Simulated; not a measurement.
```
CELL_PARAMETERS angstrom
      4.06308     0.00000     0.00000
     -2.03154     3.51873     0.00000
      0.00000     0.00000    58.85128
ATOMIC_POSITIONS crystal
  Be 0.00000 0.00000 0.99850
  Te 0.00000 0.00000 0.04016
  Be 0.33333 0.66667 0.05367
  Te 0.33333 0.66667 0.09536
  Be 0.66667 0.33333 0.10893
  Te 0.66667 0.33333 0.15062
  Be 0.00000 0.00000 0.16420
  Te 0.00000 0.00000 0.20588
  Be 0.33333 0.66667 0.21946
  Te 0.33333 0.66667 0.26115
  Be 0.66667 0.33333 0.27472
  Te 0.66667 0.33333 0.31641
  Be 0.00000 0.00000 0.32998
  Te 0.00000 0.00000 0.37166
  Be 0.33333 0.66667 0.38523
  Te 0.33333 0.66667 0.42691
  Be 0.66667 0.33333 0.44048
  Te 0.66667 0.33333 0.48216
  Be 0.00000 0.00000 0.49573
  Te 0.00000 0.00000 0.53740
  Be 0.33333 0.66667 0.55097
  Te 0.33333 0.66667 0.59265
  Be 0.66667 0.33333 0.60622
  Te 0.66667 0.33333 0.64790
  Be 0.00000 0.00000 0.66140
  Te 0.00000 0.00000 0.70291
  Zn 0.33333 0.66667 0.72124
  Se 0.33333 0.66667 0.76306
  Zn 0.66667 0.33333 0.77708
  Se 0.66667 0.33333 0.81923
  Zn 0.00000 0.00000 0.83327
  Se 0.00000 0.00000 0.87541
  Zn 0.33333 0.66667 0.88942
  Se 0.33333 0.66667 0.93156
  Zn 0.66667 0.33333 0.94564
  Se 0.66667 0.33333 0.98794
```

Methods: PBE (plane waves to 420 eV, PAW); r2SCAN (plane waves to 500 eV, PAW); HSE06 (plane waves to 420 eV, PAW). Geometries and values that name no level are of the first. Spin–orbit coupling is left out; with elements this heavy it can move edges by tenths of an eV. Its k-point mesh 9×9×1, Fermi–Dirac width 0.01 eV. HSE06 ran on meshes of its own (6×6×2); its edges and gaps are taken over the mesh and over extra points off it, mostly where PBE has its edges.

Q: This cell holds two materials in layers. Name them, and give its gap and band alignment.

A: A (111) superlattice of 13 double layers of BeTe and 5 of ZnSe (both in the zinc blende type), in-plane lattice that of GaAs; the cell holds Be13Te13Zn5Se5. Offsets are the edge of ZnSe less that of BeTe.
```
Quantity                                                                                 Value
-----------------------------------------------------------------------  ---------------------
strain of bulk BeTe held on this lattice, in plane and along the normal  +1.45 %, then -0.57 %
PBE gap of the superlattice over the mesh and listed points off it                     0.80 eV
r2SCAN gap of the superlattice over the mesh and listed points off it                  1.25 eV
valence offset, ZnSe less BeTe (PBE)                                                  -0.51 eV
valence offset, ZnSe less BeTe (HSE06 edges on the PBE line-up)                       -0.69 eV
```
